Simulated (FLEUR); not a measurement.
FLEUR run on MnAs (P6_3/mmc, 4 atoms in the cell): self-consistent single point.

Method of the run: PBE, all-electron FLAPW (FLEUR), scalar-relativistic valence with spin-orbit coupling in second variation (FLEUR).

```
CELL_PARAMETERS angstrom
      3.70738     0.00000     0.00000
     -1.85369     3.21069     0.00000
      0.00000     0.00000     5.65507
ATOMIC_POSITIONS crystal
  Mn 0.00000 0.00000 0.00000
  Mn 0.00000 0.00000 0.50000
  As 0.66667 0.33333 0.75000
  As 0.33333 0.66667 0.25000
```
Moments meant for the start (each program seeds them in its own way; μB, in the order of the atoms Mn Mn As As): 4.0 4.0 0.0 0.0.

Reference input (self-consistent single point, DFT, PBE, all-electron FLAPW (FLEUR), scalar-relativistic valence): Kmax = 3.5 1/bohr; GmaxXC = 14 1/bohr; xcFunctional = pbe; jspins = 2; l_soc = F; mode = hist; fermiSmearingEnergy = 0.00367493 Htr; mesh (inpgen div1-3) = 7 7 4; inpgen gamma flag = true; Gmax = 14 1/bohr; numbands = 0; maxIterBroyd = 15. This run's input differs from it in these lines:

```diff
@@ -17,2 +17,3 @@
 &kpt div1=7 div2=7 div3=4 gamma=t /
+&soc 0.0 0.0 /
 &end /
@@ -30,5 +31,5 @@
       <magnetism jspins="2"/>
-      <soc l_soc="F" theta="0.0" phi="0.0" spav="F"/>
+      <soc l_soc="T" theta="0.0" phi="0.0" spav="F"/>
       <expertModes spex="0" secvar="F"/>
-      <geometryOptimization l_f="T" forcealpha="1.0" forcemix="BFGS" epsdisp="0.00001" epsforce="0.00001"/>
+      <geometryOptimization l_f="F" forcealpha="1.0" forcemix="BFGS" epsdisp="0.00001" epsforce="0.00001"/>
       <ldaU l_linMix="F" mixParam="0.05" spinf="1.0"/>
```

Output, abridged:

```
 Iteration:     1   Distance:       9.80917727 me/bohr^3
 Iteration:     2   Distance:       9.38441841 me/bohr^3
 Iteration:     3   Distance:       5.75184001 me/bohr^3
 Iteration:     4   Distance:       2.20457218 me/bohr^3
 Iteration:     5   Distance:       1.96496741 me/bohr^3
   [... 15 lines left out ...]
 Iteration:    21   Distance:       0.00004525 me/bohr^3
 Iteration:    22   Distance:       0.00001625 me/bohr^3
 Iteration:    23   Distance:       0.00001310 me/bohr^3
 Iteration:    24   Distance:       0.00000359 me/bohr^3
 Run finished successfully
 Stop message:
   all done

[file out, last iteration]
             iter=     24
[...]
          total density-effective poten   -1.0919610989E+04
          total charge density-energy d   -2.7247563990E+02
 Updated energy parameters for spin:           1
 Updated energy parameters for spin:           2
[...]
 fermi energy and band-weighting factors:
   [... 20 lines left out ...]

[...]
FERMIE:
          first approx. to ef    (T=0)  :   0.319621 htr   (energy of the highest occ. eigenvalue)
          number of occ. states  (T=0)  :       3227
          first approx. to seigv (T=0)  : -87.515376 htr
          sum of weights of occ. states : 120.020408
          sum of semicore charge        :   0.000000 e
FERHIS:  Fermi-Energy by histogram:
          bandgap                     :   0.000000 htr
   [... lines left out ...]
          charge neutrality (T=0)     :   0.020408    (zero if the highest occ. eigenvalue is "entirely" occupied)
     EF_NEWTON:  Adjust Fermi-Energy by Newton-Method.
 Direct bandgap for spin            1 :    2.2410999542825105E-003  Htr
 Direct bandgap for spin            2 :    2.2410999542825105E-003  Htr
 ---->    free energy=                     -6839.5267606391 htr
   [... lines left out ...]
---->    distance of charge densities for spin  2                 it=   24:     0.000002 me/bohr**3
---->    distance of charge densities for it=   24:     0.000004 me/bohr**3
---->    distance of spin densities for it=   24:     0.000002 me/bohr**3
GENERALIZED ANDERSON MIXING: alpha=   0.05000 History-length=9
     ******* it= 24  is completed********
```

The run converged in 24 iterations. Against the reference run the size of the net moment stays at 1.55 μB/atom.

The starting cell comes from a database of computed structures (which also holds hypothetical and non-ambient phases and stackings), without a prior relaxation at this level. Its lattice was rescaled by a random factor within 2.5 % of one. The magnetic order is the one reached from the typed start; others were not searched systematically. Values depend on the basis (sphere radii, cutoffs, local orbitals), which need not be converged. The log's line on a gap gives a spacing of levels on this mesh, which the program prints for metals too.

Cost on one core of a shared machine: roughly 3 min.
